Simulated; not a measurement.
Starting structure for a constructed model of the (111) surface of fcc Al, p(2x2) surface alloy, Pt on one Al site of the top plane (bottom of the slab: a bare face, its two planes held).

```yaml
crystal:
  lattice:
    - [5.71619, 0.00000, 0.00000]
    - [-2.85810, 4.95037, 0.00000]
    - [0.00000, 0.00000, 28.00000]
  atoms:
    - { symbol: Al, position: [0.16667, 0.83333, 0.29124] }
    - { symbol: Al, position: [0.16667, 0.33333, 0.29124] }
    - { symbol: Al, position: [0.66667, 0.83333, 0.29124] }
    - { symbol: Al, position: [0.66667, 0.33333, 0.29124] }
    - { symbol: Al, position: [0.33333, 0.66667, 0.37458] }
    - { symbol: Al, position: [0.33333, 0.16667, 0.37458] }
    - { symbol: Al, position: [0.83333, 0.66667, 0.37458] }
    - { symbol: Al, position: [0.83333, 0.16667, 0.37458] }
    - { symbol: Al, position: [0.50000, 0.50000, 0.45793] }
    - { symbol: Al, position: [0.50000, 0.00000, 0.45793] }
    - { symbol: Al, position: [0.00000, 0.50000, 0.45793] }
    - { symbol: Al, position: [0.00000, 0.00000, 0.45793] }
    - { symbol: Al, position: [0.66667, 0.33333, 0.54127] }
    - { symbol: Al, position: [0.66667, 0.83333, 0.54127] }
    - { symbol: Al, position: [0.16667, 0.33333, 0.54127] }
    - { symbol: Al, position: [0.16667, 0.83333, 0.54127] }
    - { symbol: Al, position: [0.83333, 0.16667, 0.62461] }
    - { symbol: Al, position: [0.83333, 0.66667, 0.62461] }
    - { symbol: Al, position: [0.33333, 0.16667, 0.62461] }
    - { symbol: Al, position: [0.33333, 0.66667, 0.62461] }
    - { symbol: Pt, position: [0.00000, 0.00000, 0.70876] }
    - { symbol: Al, position: [0.00000, 0.50000, 0.70876] }
    - { symbol: Al, position: [0.50000, 0.00000, 0.70876] }
    - { symbol: Al, position: [0.50000, 0.50000, 0.70876] }
```

Method: PBE (plane waves to 420 eV, PAW).

Slab: 24 atoms, 11.7 Å thick at the start; k 8x8x1, smearing 0.1 eV, dipole-corrected; 8 atoms held, the rest relaxed; held to the start's symmetry, so lower structures may exist; no spin, no spin-orbit, no U. Held atoms (counted from 1): 1, 2, 3, 4, 5, 6, 7, 8.

Problem. Which atoms move most when this structure relaxes, how far, and what energy is gained?

Solution. the energy falls by 0.26 eV. It is one candidate, not shown to be the stable structure of the face. Moves over a fifth of the largest (Å, atoms counted from 1):

```
atom    Δx    Δy     Δz
----  ----  ----  -----
Pt21  0.00  0.00  -0.32
```

Path of the relaxation:

```tsv
step	E − E_final (eV)	largest force component (eV/Å)
1	0.259	1.228
2	0.040	0.512
3	0.005	0.175
4	0.000	0.009
5	0.000	0.009
```
